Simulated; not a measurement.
A self-consistent single point of TaCu3Te4 (R3m, 8 atoms in the cell) with the unnamed code

Method of the run: LDA (PW92), default PAW files made with PBE (plane waves; the unnamed code).

Input:

Unnamed-code input:
```yaml
# TaCu3Te4
crystal:
  lattice:
    - [5.94193100, 0.00000000, 0.00000000]
    - [0.00000000, 5.94193100, 0.00000000]
    - [0.00000000, 0.00000000, 5.94193100]
  atoms:
    - { symbol: Ta, position: [0.00485800, 0.00485800, 0.00485800] }
    - { symbol: Cu, position: [0.00000000, 0.50000000, 0.00000000] }
    - { symbol: Cu, position: [0.50000000, 0.00000000, 0.00000000] }
    - { symbol: Cu, position: [0.00000000, 0.00000000, 0.50000000] }
    - { symbol: Te, position: [0.25648000, 0.74352000, 0.74352000] }
    - { symbol: Te, position: [0.74352000, 0.74352000, 0.25648000] }
    - { symbol: Te, position: [0.74352000, 0.25648000, 0.74352000] }
    - { symbol: Te, position: [0.25648000, 0.25648000, 0.25648000] }
basis:
  ecutwfc: 420.0
kpoints:
  mp_grid: { grid: [4, 4, 4] }
hamiltonian:
  xc: lda
  pseudopotentials: { kind: paw }
scf:
  occupations: { method: fixed }
output:
  forces: true
  eigenvalues: true
  stress: true
```

Output (repeated stretches shortened):

```
WARN dft: RAYON_NUM_THREADS=1 ignored (pool sized by the plan → 1); use --threads N
Pseudopotentials: kind: paw
Pseudopotential: Ta, paw, valence charge 13
Pseudopotential: Cu, paw, valence charge 19
Pseudopotential: Te, paw, valence charge 16
Crystal: 8 atoms, lattice volume = 209.789 Å³
Basis set: ecut = 420 eV, 4067 PW (Γ)
Bands: 81, of which v1, the nominal top of the filled ones, is band 67 counted from 1 (66 counted from 0)
Symmetry: 6 space group operations
Space group: R3m (ITA 160), of the structure as read, at distance tolerance 5.9e-5 Å
k-points: 13 of 64 (time reversal used)
PAW frozen core: Ta, regenerated for the run's functional, and the local potential with it
PAW frozen core: Cu, regenerated for the run's functional, and the local potential with it
PAW frozen core: Te, regenerated for the run's functional, and the local potential with it
Initial density: superposition of atomic densities (neutral atoms: chi_scale 0, normalization atom), corrected by the library's trained network
Initial wavefunctions: pseudopotential atomic-orbital guess
Eigensolver: davidson
Functional: x = slater, c = lda
SCF iter   1: F=—  HF=-56660.046865 eV  |F-HF|=—  |Δ(HF+E_count)|=         —  Δρ=9.43e-3  dr2=9.14e-2  ethr=1.77e-3  ⟨swp⟩=4.9  Hψ=3393  notcnv=0  defer=136
all-band conjugate gradients solve this SCF's bands
preconditioner: auto → Resta (q_TF=auto, 2.532 Å⁻¹)
SCF iter   2: F=—  HF=-56660.053018 eV  |F-HF|=—  |Δ(HF+E_count)|=   6.15e-3  Δρ=8.96e-3  dr2=1.30e-1  ethr=6.82e-5  ⟨swp⟩=2.2  Hψ=2129  notcnv=0  defer=151
SCF iter   3: F=—  HF=-56660.027640 eV  |F-HF|=—  |Δ(HF+E_count)|=   2.54e-2  Δρ=2.46e-3  dr2=4.84e-3  ethr=6.82e-5  ⟨swp⟩=2.0  Hψ=1318  notcnv=0  defer=149
SCF iter   4: F=—  HF=-56660.027005 eV  |F-HF|=—  |Δ(HF+E_count)|=   6.34e-4  Δρ=4.72e-4  dr2=2.42e-4  ethr=3.61e-6  ⟨swp⟩=2.0  Hψ=1305  notcnv=0  defer=155
SCF iter   5: F=—  HF=-56660.027038 eV  |F-HF|=—  |Δ(HF+E_count)|=   3.23e-5  Δρ=1.64e-4  dr2=4.88e-5  ethr=1.80e-7  ⟨swp⟩=2.0  Hψ=1299  notcnv=0  defer=125
SCF iter   6: F=—  HF=-56660.027035 eV  |F-HF|=—  |Δ(HF+E_count)|=   2.59e-6  Δρ=3.86e-5  dr2=4.84e-6  ethr=3.64e-8  ⟨swp⟩=2.0  Hψ=1270  notcnv=0  defer=113
SCF iter   7: F=—  HF=-56660.027036 eV  |F-HF|=—  |Δ(HF+E_count)|=   7.00e-7  Δρ=2.14e-5  dr2=1.09e-6  ethr=3.61e-9  ⟨swp⟩=2.0  Hψ=1324  notcnv=0  defer=113
SCF iter   8: F=-56660.027036 eV  HF=-56660.027036 eV  |F-HF|=4.83e-9  |Δ(HF+E_count)|=   5.14e-8  Δρ=2.94e-6  dr2=4.18e-8  ethr=7.46e-11  ⟨swp⟩=11.2  Hψ=5753  notcnv=0
SCF 1 converged in 8 iterations: F = -56660.027036 eV  dr2 = 4.18e-8
SCF converged after 8 iterations
Free energy (F): -56660.027036 eV
Harris-Foulkes:  -56660.027036 eV  (|F-HF|=4.83e-9)
Internal energy: -56660.027036 eV  (E = F + TS)
E sigma→0 (E₀):  -56660.027036 eV
Fermi energy:    9.018355 eV
--- Per-component energies (eV) ---
  E_band       = -2741.354852
  E_kinetic    = 1995.289521
  E_local      = -24476.257222  (includes V_loc(G=0)·N_el)
  E_nonlocal   = -2.161195
  E_hartree    = 11868.395598
  E_xc         = -976.709367
  E_vxc        = -966.645234  (∫ρ·V_xc dr)
  E_paw        = -30982.070691  (= ΣΔE_a)
  E_vpaw       = -3028.381952  (= ΣTr[D̂ρ^β])
  E_aug_tail   = 0.000112  (compensation charges beyond the density's cutoff)
  E_ewald      = -14090.836320
  E_core_change = 4.322528  (= ΣΔE_core)
  E_smearing   = -0.000000  (= −TS)
  E_closure    = 0.000000  (closes the sum)
  Σ components = -56660.027036   (vs F -56660.027036, Δ=0.00e0)
--- Forces (eV/Å), atoms counted from 1 ---
  atom   1  Ta    -0.49945112    -0.49945112    -0.49945112
  atom   2  Cu    -0.01802871     0.04934163    -0.01802871
  atom   3  Cu     0.04934163    -0.01802871    -0.01802871
  atom   4  Cu    -0.01802871    -0.01802871     0.04934163
  atom   5  Te    -0.15437636     0.21940101     0.21940101
  atom   6  Te     0.21940101     0.21940101    -0.15437636
  atom   7  Te     0.21940101    -0.15437636     0.21940101
  atom   8  Te     0.20174899     0.20174899     0.20174899
  max |Σ_I F_I| component: 7.73e-6 eV/Å
--- Stress (GPa, compression-positive) ---
       -3.247752       0.370965       0.370965
        0.370965      -3.247752       0.370965
        0.370965       0.370965      -3.247752
  P = ⅓ Tr σ = -3.2478 GPa (-32.478 kbar)
  The stress holds the Pulay correction. Without it, at fixed plane waves, as pw.x and ABINIT print it: P = -3.2922 GPa
--- Band table (eV; the first three rows and the last of 13) ---
  k-point 0: bands = ["-102.4264", "-102.4264", "-102.4263", "-60.2810", "-60.2810", "-60.2810", "-60.2399", "-60.2399", "-60.2399", "-60.2382", "-60.2382", "-60.2382", "-59.1341", "-27.4399", "-27.4285", "-27.4285", "-27.3976", "-27.3976", [...]
  k-point 1: bands = ["-102.4264", "-102.4264", "-102.4264", "-60.2810", "-60.2810", "-60.2810", "-60.2399", "-60.2399", "-60.2399", "-60.2382", "-60.2382", "-60.2382", "-59.1340", "-27.4400", "-27.4285", "-27.4285", "-27.3977", "-27.3973", [...]
  k-point 2: bands = ["-102.4264", "-102.4264", "-102.4264", "-60.2810", "-60.2810", "-60.2810", "-60.2399", "-60.2399", "-60.2399", "-60.2382", "-60.2382", "-60.2382", "-59.1340", "-27.4401", "-27.4285", "-27.4285", "-27.3977", "-27.3970", [...]
  k-point 12: bands = ["-102.4264", "-102.4264", "-102.4264", "-60.2812", "-60.2809", "-60.2809", "-60.2399", "-60.2399", "-60.2399", "-60.2382", "-60.2382", "-60.2382", "-59.1339", "-27.4401", "-27.4284", "-27.4284", "-27.3979", "-27.3979", [...]
```

The run converged in 8 iterations.

The starting cell comes from a database of computed structures (which also holds hypothetical and non-ambient phases and stackings), without a prior relaxation at this level. Its lattice was rescaled by up to half a per cent. One atom was moved a little off its site on purpose. Spin-orbit coupling is off. With a pressure of about -3 GPa the cell is away from its equilibrium volume at this level. The unnamed code's pressure includes its estimate of the finite-basis (Pulay) stress.
